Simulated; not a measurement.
# How far PBE and PBEsol part for Ce, biaxial strain +2.05 %, plane normal [001], relaxed out of plane

The parent structure is Ce in the fcc (Cu type) structure (space group Fm-3m, No. 225; a = 4.751 Å; relaxed with 0.1 eV smearing). Axes: x, y, z lie along the cube axes.

(Cell as relaxed with PBE.)

Levels (PAW, earlier PAW set): PBE (420 eV, no spin-orbit coupling); PBEsol (420 eV, spin-orbit coupling left out).

Each level relaxes its own structure.

```json
[
 {"base": "volume per atom", "PBE": "26.81 Å³", "PBEsol": "24.17 Å³"},
 {"base": "lattice parameter a", "PBE": "4.751 Å", "PBEsol": "4.590 Å"},
 {"base": "band gap", "PBE": "zero", "PBEsol": "zero"}
]
```

Modification: tensile biaxial strain of 2.05 % in the plane normal to [001], as in epitaxy on a mismatched substrate; the out-of-plane cell vector and the atoms relax.

```tsv
quantity	PBE	PBEsol
ratio −ε⊥/ε∥	0.69	(withheld)
mean in-plane stress (compression positive)	-1.3 GPa	(withheld)
```

Task: Predict the PBEsol column.

Result: 
- ratio −ε⊥/ε∥, PBEsol: 0.83
- mean in-plane stress (compression positive), PBEsol: -1.6 GPa

PBE's ratio −ε⊥/ε∥ lies 0.147 below PBEsol's; PBE's in-plane stress lies 0.3 GPa above PBEsol's. Neither level is exact; PBEsol is the comparison here, not a measurement.

The 4f electrons are in the valence with no U and their state was not checked, so volumes and moments can be off. Stability against distortions was not tested. Seeded moments were not kept for the base. All final runs are without spin polarisation.
